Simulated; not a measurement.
The reference is SnS in the GeS type structure (space group Pnma, No. 62; a = 11.155 Å, b = 4.000 Å, c = 4.261 Å).

Calculations: Kohn–Sham DFT with the PBE-D3(BJ) functional, run with PAW and 420 eV plane waves, without spin-orbit coupling.

One change was made to it. Results:

| quantity | base | after |
|---|---|---|
| band gap | 0.70 eV | zero |
| shortest interatomic distance | 2.642 Å | 2.516 Å |

Question: Which of these changes matches the shifts?
A) pressure 9 GPa
B) pressure −2 GPa
C) pressure 4.5 GPa
D) pressure 22.5 GPa

Answer: D, pressure 22.5 GPa. For comparison, the shortest interatomic distance in the other runs: pressure 9 GPa gives 2.571 Å; pressure 4.5 GPa gives 2.604 Å; pressure −2 GPa gives 2.658 Å.

The mesh was chosen for an insulator and is coarse for the gapless case. Load acts through the strain it causes; cell and atoms are relaxed under it. Stability against distortions was not tested. Competing high-pressure phases were not computed. All final runs are without spin polarisation. Along this pressure series the structure jumps between pressure 9 GPa and pressure 15 GPa; cells beyond that are another form of it. The D3 term's C6 switches between coordination references near this geometry, which can add small steps to energies. The zero or small gap of SnS under pressure 22.5 GPa, SnS under pressure 9 GPa and SnS under pressure 4.5 GPa can change with the level of theory.
